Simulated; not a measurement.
## By hand: formation energy of ScSi (Cmcm) from the elements

Subject: the formation energy of ScSi (Cmcm) from the elements. Reaction: Sc (hcp) + Si (diamond) → ScSi (Cmcm). The sign is products less reactants. The value is per atom of the solid.

ScSi (Cmcm), 4 atoms in the cell; this is a cell whose start was taken from, or built on, an entry of a structure database, and that this text hasn't matched to a measured one. Conventional cell: a = 3.995 Å, b = 9.913 Å, c = 3.667 Å, α = β = γ = 90.00°.

Method: PAW, neutral cells at 0 K with nuclei at rest, on structures from PBE. The program runs with its PAW set soft_1. Other levels take these structures. The lattices are those relaxed with PBE, so at other levels the solids can be strained, which adds to the spread. A dispersion term (D3(BJ), or D4 for r2SCAN) was computed beside these levels and is taken off wherever the name lacks it. Space groups of crystals are read within 0.01 Å.

Total energies of the cells in eV, at zero smearing width. They compare only within one column; the weights balance every element.

```json
[
 {"cell": "ScSi (Cmcm)", "atoms": "4", "weight": "+1", "PBE": "-5546.60359", "PBE+D3(BJ)": "-5548.32598"},
 {"cell": "Sc (hcp)", "atoms": "2", "weight": "−1", "PBE": "-4271.62448", "PBE+D3(BJ)": "-4272.39864"},
 {"cell": "Si (diamond)", "atoms": "2", "weight": "−1", "PBE": "-1271.62301", "PBE+D3(BJ)": "-1272.23847"}
]
```

PBE: (-5546.60359) − (-4271.62448) − (-1271.62301) = -3.356 eV; dividing by 4 atoms gives -0.84 eV/atom.

PBE+D3(BJ): (-5548.32598) − (-4272.39864) − (-1272.23847) = -3.689 eV; dividing by 4 atoms gives -0.92 eV/atom.

What follows from the PBE value: A formula unit of ScSi has 2 atoms, so it forms with -0.8390 × 2 = -1.678 eV, or -161.9 kJ/mol at 96.485 kJ/mol per eV.
